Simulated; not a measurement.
**(MgSe)1/(CuBr)3 zinc blende (110) superlattice on CuBr (MgSe held in this type, which need not be the stable form)**

A (110) superlattice of 1 layers of MgSe and 3 of CuBr (both in the zinc blende type), in-plane lattice that of CuBr; the cell holds Mg1Se1Cu3Br3 (MgSe held in this type, which need not be the stable form).

Level of theory: PBE (plane waves to 420 eV, PAW). Scalar-relativistic, without spin–orbit coupling; PBE gaps are too small against experiment. Its k-point mesh 6×4×3, Fermi–Dirac width 0.01 eV.

The period is 8.34 Å. The in-plane lattice vector is 4.047 Å and the strain of bulk MgSe held on this lattice, in plane and along the normal comes out as -4.54 %, then +4.60 %. The PBE gap of the superlattice over the mesh and listed points off it comes out as 0.74 eV.

```
CELL_PARAMETERS angstrom
      4.04673     0.00000     0.00000
      0.00000     5.72253     0.00000
      0.00000     0.00000     8.33943
ATOMIC_POSITIONS crystal
  Mg 0.00000 0.00072 0.00000
  Se 0.50000 0.25850 0.00000
  Cu 0.50000 0.47578 0.23620
  Br 0.00000 0.75073 0.26402
  Cu 0.00000 0.02234 0.50000
  Br 0.50000 0.26544 0.50000
  Cu 0.50000 0.47578 0.76380
  Br 0.00000 0.75073 0.73598
```
